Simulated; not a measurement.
## CoPdO2, response to strain

Base system: CoPdO₂ (space group R-3m, No. 166; a = 2.862 Å, c = 17.853 Å (hexagonal axes); not spin-polarised; relaxed with 0.1 eV smearing). Axes: x lies along a and z along c of the hexagonal cell.

Strains are applied to the cell and any free atomic positions relax; under stress the whole cell relaxes.

All numbers come from an electronic-structure code, PBE, PAW, cutoff 420 eV, no spin-orbit coupling.

Candidates:
(a) strain tensor (xx, yy, zz, yz, xz, xy) = (+1.91, −0.26, +1.77, +0.47, −0.64, −0.07) %
(b) uniaxial stress, 8 GPa tension along x
(c) uniaxial strain ε_yy = −5.82 %
(d) tensor shear ε_yz = −0.58 %
(e) tensor shear ε_yz = +1.38 %

Notes on the quantities. energy relative to the base: free energy F.

Question: Order them by energy relative to the base, lowest first.

Answer: (d) tensor shear ε_yz = −0.58 % (+0.3 meV/atom), (e) tensor shear ε_yz = +1.38 % (+1.5 meV/atom), (b) uniaxial stress, 8 GPa tension along x (+9.6 meV/atom), (a) strain tensor (xx, yy, zz, yz, xz, xy) = (+1.91, −0.26, +1.77, +0.47, −0.64, −0.07) % (+11 meV/atom), (c) uniaxial strain ε_yy = −5.82 % (+37 meV/atom)

Beyond what the load breaks, stability against distortions was not tested. Seeded moments were not kept for the base. No Hubbard U is applied and the magnetic state is the run's own (CoPdO2 not spin-polarised; CoPdO2 non-magnetic); small cells can't hold the antiferromagnetic order that many such compounds have, so gaps and moments can be off. All final runs are without spin polarisation. An odd electron count without spin: CoPdO2.
